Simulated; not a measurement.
Mg2Ge, alloy series

The parent structure is Mg₂Ge in the anti-fluorite structure (space group Fm-3m, No. 225; a = 6.3644 Å).

The other end (x = 1) is Si2Ge in the anti-fluorite structure (space group Fm-3m, No. 225; a hypothetical phase, not in the database extracts checked): 18.37 Å³/atom, gap zero; this end may not be an ambient phase.

Si replaces a fraction x of Mg; each row is one arrangement (x, atoms in the cell, starting space group or random), fully relaxed.

The values are results of an electronic-structure code, PBEsol, PAW, cutoff 420 eV, no spin-orbit coupling, not measurements.

Notes on the quantities. deviation of the volume from the linear: Vegard-type) interpolation; mixing energy: to 0.01 eV only: unlike meshes or grids; against an end that may be hypothetical.

```csv
case,deviation of the volume from the linear,mixing energy
"x(Si) = 0.375, 12 atoms, R3m",-0.8 %,+0.02 eV/atom
"x(Si) = 0.5, 12 atoms, R-3m",(withheld),(withheld)
"x(Si) = 0.625, 12 atoms, Pm",-5.0 %,-0.12 eV/atom
"x(Si) = 0.75, 6 atoms, P-4m2",+0.8 %,0.00 eV/atom
```

Problem. Some entries are withheld; estimate them.

Solution. 
- x(Si) = 0.5, 12 atoms, R-3m, deviation of the volume from the linear: -3.9 %
- x(Si) = 0.5, 12 atoms, R-3m, mixing energy: -0.04 eV/atom

These are small ordered cells, not random alloys; other orderings at the same x differ. No phonon test of stability was made. The final runs are not spin-polarised. Under x(Si) = 0.375, 12 atoms, R3m, x(Si) = 0.5, 12 atoms, R-3m and x(Si) = 0.625, 12 atoms, Pm and more the cell changed shape so far that it is another structure. The zero or small gap of Mg2Ge can change with the level of theory.
